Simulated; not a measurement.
Consider Sr in the fcc (Cu type) structure (space group Fm-3m, No. 225; a = 5.923 Å).

The other end (x = 1) is Mg in the fcc (Cu type) structure (space group Fm-3m, No. 225; a model cell, its experimental status unchecked): 22.69 Å³/atom, gap zero; this end may not be an ambient phase.

The values are results of PBEsol, PAW, 420 eV (no SOC), not measurements.

Before the change:

- Shortest interatomic distance = 4.188 Å
- Band gap = zero

The change: Mg replaces 66.7 % of the Sr, ordered in a cell of 3 atoms (starting symmetry I4/mmm) and fully relaxed.

Tabulated Pauling electronegativity and covalent radius: Sr 0.95, 1.95 Å; Mg 1.31, 1.41 Å.

Starting cell:

```yaml
crystal:
  lattice:
    - [0.00000, -2.53122, -2.53122]
    - [0.00000, -2.53122, 2.53122]
    - [-7.59367, 2.53122, 0.00000]
  atoms:
    - { symbol: Sr, position: [0.00000, 0.00000, 0.00000] }
    - { symbol: Mg, position: [0.33333, 0.33333, 0.66667] }
    - { symbol: Mg, position: [0.66667, 0.66667, 0.33333] }
```

### Question
How does this affect the mixing energy, shortest interatomic distance, deviation of the volume from the linear and band gap?

### Answer
The mixing energy comes out as -0.03 eV/atom (to 0.01 eV only: unlike meshes or grids) (against an end that may be hypothetical); the shortest interatomic distance falls by 1.074 Å (4.188 Å → 3.114 Å); the deviation of the volume from the linear (Vegard-type) interpolation amounts to -4.8 %; the band gap remains zero.

These are small ordered cells, not random alloys; other orderings at the same x differ. Stability against distortions was not tested. Under x(Mg) = 0.667, 3 atoms, I4/mmm the cell changed shape so far that it is another structure. This is not the structure that Mg has at room temperature and ambient pressure.
